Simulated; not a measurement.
**Pressure series in Ce**

The parent structure is Ce in the fcc (Cu type) structure (space group Fm-3m, No. 225).

```xyz
1
Lattice="0.0000 2.3322 2.3322 2.3322 0.0000 2.3322 2.3322 2.3322 0.0000" Properties=species:S:1:pos:R:3 pbc="T T T"
Ce     0.0000     0.0000     0.0000
```

Cell and atoms are relaxed at each pressure. All rows are non-magnetic and describe the collapsed, α-like state of fcc Ce. The γ phase found at ambient conditions has local 4f moments and a much lower density, so its collapse to α under pressure does not show in this series.

Level of theory: r2SCAN/PAW, spin-orbit coupling left out, earlier PAW set.

Notes on the quantities. enthalpy: H = E + PV relative to the base's energy.

```csv
change,enthalpy,density,shortest interatomic distance
base,–,9.17 g/cm³,6.233 bohr
pressure −2 GPa,-0.32 eV/atom,8.71 g/cm³,6.341 bohr
pressure −1 GPa,-0.16 eV/atom,8.95 g/cm³,6.283 bohr
pressure 0.3 GPa,+0.05 eV/atom,9.23 g/cm³,…
pressure 0.7 GPa,+0.11 eV/atom,9.31 g/cm³,6.201 bohr
pressure 1.5 GPa,+0.23 eV/atom,…,6.167 bohr
pressure 3 GPa,+0.46 eV/atom,9.73 g/cm³,6.111 bohr
pressure 5 GPa,+0.75 eV/atom,10.06 g/cm³,6.044 bohr
pressure 7.5 GPa,+1.11 eV/atom,10.42 g/cm³,5.973 bohr
pressure 10 GPa,+1.45 eV/atom,10.74 g/cm³,5.913 bohr
```

Problem. Some entries are withheld; estimate them.

Solution. 
- pressure 0.3 GPa, shortest interatomic distance: 6.219 bohr
- pressure 1.5 GPa, density: 9.47 g/cm³

Open 4f shells without U are poorly described, and the f state was not checked. Load acts through the strain it causes; cell and atoms are relaxed under it. No phonon test of stability was made. No other phases were tried under pressure. Starting moments died away, wholly or in part, for the base; another magnetic solution may exist. The final runs are not spin-polarised.
